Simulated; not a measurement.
The reference is Mg in the hcp (Mg type) structure (space group P6_3/mmc, No. 194; a = 3.195 Å, c = 5.197 Å; relaxed with 0.1 eV smearing). Axes: x lies along a and z along c of the hexagonal cell.

Structures relaxed with PBE, PAW, 420 eV (without spin-orbit coupling).

Base:

Simulated powder pattern, Cu Kα, λ = 1.54184 Å (kinematic, ideal powder, no thermal factors, no anomalous dispersion; the 14 strongest lines at most, above 2 %, up to 2θ = 90°):

| 2θ (°) | I/Imax (%) | hkl |
|---|---|---|
| 32.35 | 24 | (100) |
| 34.52 | 27 | (002) |
| 36.80 | 100 | (101) |
| 48.03 | 15 | (102) |
| 57.70 | 17 | (110) |
| 63.34 | 19 | (103) |
| 67.72 | 2.5 | (200) |
| 69.01 | 19 | (112) |
| 70.42 | 13 | (201) |
| 72.80 | 2.7 | (004) |
| 78.29 | 3.2 | (202) |
| 81.92 | 2.8 | (104) |

After one change:

Simulated powder pattern, Cu Kα, λ = 1.54184 Å (kinematic, ideal powder, no thermal factors, no anomalous dispersion; the 14 strongest lines at most, above 2 %, up to 2θ = 90°):

```
2θ (°)  I/Imax (%)
------  ----------
32.35           71
34.52           79
36.64          100
36.80           99
36.96           98
47.78           15
48.03           15
48.29           15
57.71           51
63.03           19
63.35           19
63.66           18
68.81           19
69.21           19
```

Task: Name the change that was made.
A) tensor shear ε_xz = +1.14 %
B) tensor shear ε_xz = +1.71 %
C) tensor shear ε_xz = +0.57 %
D) tensor shear ε_xz = +2.00 %

Result: C, tensor shear ε_xz = +0.57 %. Its volume per atom is 22.97 Å³ against 22.97 Å³, and its space group is C2/c (No. 15).

The cells carry an imposed strain or load. Stability against distortions was not tested.
